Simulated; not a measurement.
A structure of rock-salt ZrN (1 1 1) on 4H silicon carbide (0 0 1) (film strained to the substrate, started from cuts of the bulks and a machine-learned relaxation; slabs Si8C8 and N4Zr4, which can lie off the formulas) off equilibrium:

```
CELL_PARAMETERS angstrom
      3.09409     0.00000    -0.07458
      1.54704     2.67956    -0.11143
     -0.88544    -1.98478    31.76339
ATOMIC_POSITIONS crystal
  Si 0.82157 0.98846 0.05217
  Si 0.84874 0.14257 0.21214
  Si 0.17027 0.39712 0.13223
  Si 0.51886 0.88291 0.29213
  C  0.83593 0.04216 0.11133
  C  0.85203 0.19599 0.27185
  C  0.18110 0.45521 0.19185
  C  0.48780 0.62940 0.02823
  Si 0.84416 0.29089 0.37200
  Si 0.81743 0.44903 0.53156
  Si 0.16649 0.70043 0.45199
  Si 0.47219 0.19303 0.61076
  C  0.83459 0.34591 0.43179
  C  0.80645 0.50672 0.59159
  C  0.15218 0.76147 0.51190
  C  0.51173 0.93680 0.35192
  N  0.46287 0.24659 0.66641
  N  0.79406 0.66828 0.75085
  N  0.12846 0.09848 0.84087
  N  0.46606 0.52926 0.93065
  Zr 0.12865 0.95336 0.70507
  Zr 0.46077 0.38196 0.79612
  Zr 0.79602 0.81370 0.88533
  Zr 0.13749 0.24158 0.97421
```

All values below come from PBE (plane waves to 420 eV, PAW). No spin–orbit coupling; the runs are not spin-polarised. Its k-point mesh 12×12×1, Fermi–Dirac width 0.05 eV.

**Question.** What forces act on the atoms (eV/Å, in the order given), and what is the pressure?

**Answer.** 
```tsv
atom	Fx	Fy	Fz
Si1	-0.024	-0.102	-1.527
Si2	-0.057	-0.037	-0.092
Si3	0.010	-0.027	-0.507
Si4	-0.083	-0.016	-0.050
C5	-0.015	0.042	0.514
C6	-0.018	0.019	-0.016
C7	-0.043	-0.001	0.202
C8	-0.093	0.062	1.475
Si9	-0.056	-0.023	0.062
Si10	-0.023	-0.037	0.299
Si11	-0.061	-0.003	0.016
Si12	0.010	0.021	0.621
C13	0.048	0.048	-0.103
C14	0.045	-0.001	-0.377
C15	0.039	0.019	-0.218
C16	0.019	0.037	0.036
N17	0.033	0.002	-0.202
N18	0.023	-0.014	-0.373
N19	0.012	-0.004	0.269
N20	0.015	-0.040	-0.452
Zr21	0.065	0.061	1.232
Zr22	0.030	0.026	-0.482
Zr23	0.019	0.006	0.157
Zr24	0.106	-0.038	-0.484
```

Pressure: 3.02 GPa.
